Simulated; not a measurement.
We consider SnC (model structure, started from the zincblende type, F-43m, No. 216, 2 atoms in the cell), described by dielectric-dependent PBEsol hybrid (PAW).

Numerical settings: plane-wave cutoff 460 eV, 8×8×8 k mesh, Fermi–Dirac smearing 0.01 eV, exact-exchange fraction 0.098 as found, scalar-relativistic PAW data made under PBE.

Cell (relaxed with PBEsol):

Space group F-43m (No. 216); a = b = c = 5.0340 Å, α = β = γ = 90.00°

```csv
atom,site,symmetry,x,y,z
C,4c,-43m,0.2500,0.2500,0.2500
Sn,4a,-43m,0.0000,0.0000,0.0000
```
(The calculation used a cell of 2 atoms; values per cell refer to that cell.)

Q: What does this level give for the band gap?

A: 
* **band gap**: 1.31 eV (on the SCF k mesh)

Note: the relaxation could raise the start's symmetry but not lower it, so the cell can be a saddle point; cell and atoms aren't relaxed at this level (pressure -1.4 GPa).

Spin–orbit coupling is not included.

The computed numbers hold no vibrational or temperature effects.

A model structure was made by putting elements into a prototype or built by hand; it is no filed structure, need not be a known phase, and can be a saddle point held by its symmetry.

The program is a code for electronic structure.
